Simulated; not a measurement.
The parent structure is SiO2 (space group P4_2/nmc, No. 137; a = 2.8211 Å, c = 8.6033 Å).

Levels (PAW): PBEsol (420 eV, no spin-orbit coupling); r2SCAN (500 eV, without spin-orbit coupling); HSE06 (420 eV, no spin-orbit coupling).

One geometry, relaxed with PBEsol, under each level:

| level | band gap | lowest conduction level above the VBM at special points | pressure |
|---|---|---|---|
| PBEsol | 5.03 eV | Γ 5.03 eV; Z 5.67 eV; M 7.22 eV; A 7.72 eV | 0.00 GPa |
| r2SCAN | 5.89 eV | Γ 5.89 eV; Z 6.55 eV; M 8.14 eV; A 8.66 eV | -2.65 GPa |
| HSE06 | ___ | ___ | – |

**Question.** Give the withheld HSE06 results.

**Answer.** 
- HSE06, band gap: 7.04 eV
- HSE06, lowest conduction level above the VBM at special points: Γ 7.04 eV; Z 7.72 eV; M 9.27 eV

Single-point levels were not relaxed again; they use the geometry named. HSE06 was sampled on its mesh, a few special points and the semilocal edge points, so its gap is an upper bound. Relaxations keep the symmetry of their start, so a distortion to a lower symmetry or another phase is not found. SiO2 in this structure type is a model phase that may not exist.
